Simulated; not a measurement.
The parent structure is Ge in the diamond structure (space group Fd-3m, No. 227; a = 5.6762 Å).

The other end (x = 1) is Zn in the diamond structure (space group Fd-3m, No. 227; a hypothetical phase, not in the database extracts checked): 22.61 Å³/atom, gap zero; this end may not be an ambient phase.

Computed with PBEsol, PAW, 420 eV (no spin-orbit coupling).

Before the change:

The shortest interatomic distance is 2.458 Å and the band gap is zero.

One thing is altered: Zn replaces 37.5 % of the Ge, ordered in a cell of 8 atoms (starting symmetry P-4m2) and fully relaxed.

Tabulated Pauling electronegativity and covalent radius: Ge 2.01, 1.20 Å; Zn 1.65, 1.22 Å.

Starting cell:

```xyz
8
Lattice="0.0000 -2.8342 -2.8342 0.0000 -2.8342 2.8342 -11.3368 0.0000 0.0000" Properties=species:S:1:pos:R:3 pbc="T T T"
Zn    -8.5026     0.0000     0.0000
Ge    -5.6684    -2.8342     0.0000
Ge    -2.8342    -2.8342    -2.8342
Zn     0.0000    -2.8342     0.0000
Ge    -7.0855    -1.4171    -1.4171
Zn    -4.2513    -4.2513    -1.4171
Ge    -1.4171    -1.4171    -1.4171
Ge    -9.9197    -1.4171     1.4171
```

Problem. Estimate the effect on the mixing energy.

Solution. The mixing energy is +0.02 eV/atom (to 0.01 eV only: unlike meshes or grids) (against an end that may be hypothetical).

Problem. Estimate the effect on the deviation of the volume from the linear.

Solution. The deviation of the volume from the linear (Vegard-type) interpolation is -11.5 %.

Problem. What does the calculation give for the shortest interatomic distance after the change?

Solution. The shortest interatomic distance hardly moves (2.458 Å against 2.457 Å).

Problem. Estimate the effect on the band gap.

Solution. The band gap stays zero.

These are small ordered cells, not random alloys; other orderings at the same x differ. No phonon test of stability was made. The final runs are not spin-polarised. Under x(Zn) = 0.375, 8 atoms, P-4m2 the cell changed shape so far that it is another structure. A zero or small gap of Ge can be the functional's error rather than a property of the material.
